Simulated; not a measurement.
We consider BaCd2P2 (P-3m1, No. 164, 5 atoms in the cell; start mp-8279), described by PBEsol+SOC (plane waves, PAW).

Run with plane-wave cutoff 520 eV, 12×12×6 k mesh (along the axes of the cell as run), Fermi–Dirac smearing 0.01 eV, PAW data made under PBE.

Cell (relaxed with PBEsol):

```cif
data_BaCd2P2
_chemical_formula_sum 'Ba1 Cd2 P2'
_space_group_name_H-M_alt 'P 1'
_space_group_IT_number 1
_cell_length_a 4.36801
_cell_length_b 4.36801
_cell_length_c 7.46771
_cell_angle_alpha 90.000
_cell_angle_beta 90.000
_cell_angle_gamma 120.000
loop_
_space_group_symop_operation_xyz
  'x, y, z'
loop_
_atom_site_label
_atom_site_type_symbol
_atom_site_fract_x
_atom_site_fract_y
_atom_site_fract_z
_atom_site_occupancy
Ba1 Ba 0.00000 0.00000 0.00000 1
Cd1 Cd 0.66667 0.33333 0.36863 1
Cd2 Cd 0.33333 0.66667 0.63137 1
P1 P 0.66667 0.33333 0.73481 1
P2 P 0.33333 0.66667 0.26519 1
```

What does this level give for the band gap and smallest direct gap on the k points sampled?


band gap: 0.74 eV (indirect)
smallest direct gap on the k points sampled: 0.80 eV

Computed values are for the static lattice.

The result took roughly 8 core-minutes.

A start named mp-… is a Materials Project structure, which need not be a measured phase.
